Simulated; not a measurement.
How far PBE and PBEsol part for MgAl2C2, pressure 7 GPa

Start from MgAl2C2 (space group P-3m1, No. 164; a = 3.391 Å, c = 5.825 Å; a cell from a computed database, its experimental status unchecked).

(Cell as relaxed with PBE.)

Levels (PAW): PBE (420 eV, no spin-orbit coupling); PBEsol (420 eV, no SOC).

Each level relaxes its own structure.

| base | PBE | PBEsol |
|---|---|---|
| volume per atom | 11.60 Å³ | 11.39 Å³ |
| lattice parameter a | 3.391 Å | 3.375 Å |
| band gap | 1.72 eV | 1.66 eV |

Modification: cell and atoms relaxed at a pressure of 7 GPa.

```csv
quantity,PBE,PBEsol
smallest direct gap,3.05 eV,3.01 eV
c/a ratio,1.700,1.693
band gap,1.74 eV,1.67 eV
gap character,"indirect, K–Γ (75 % along) → k = (0, 0.455, -1/3) in the run's primitive reciprocal basis","indirect, K–Γ (75 % along) → k = (0, 0.455, -1/3) in the run's primitive reciprocal basis"
shift of the gap caused by the change,+0.01 eV,+0.01 eV
```

PBE's smallest direct gap lies 0.04 eV above PBEsol's; PBE's c/a ratio lies 0.007 above PBEsol's; PBE's band gap lies 0.07 eV above PBEsol's; the two agree on the gap character and shift of the gap caused by the change. Neither level is exact; PBEsol is the comparison here, not a measurement.

Load acts through the strain it causes; cell and atoms are relaxed under it. Stability against distortions was not tested. Competing high-pressure phases were not computed.
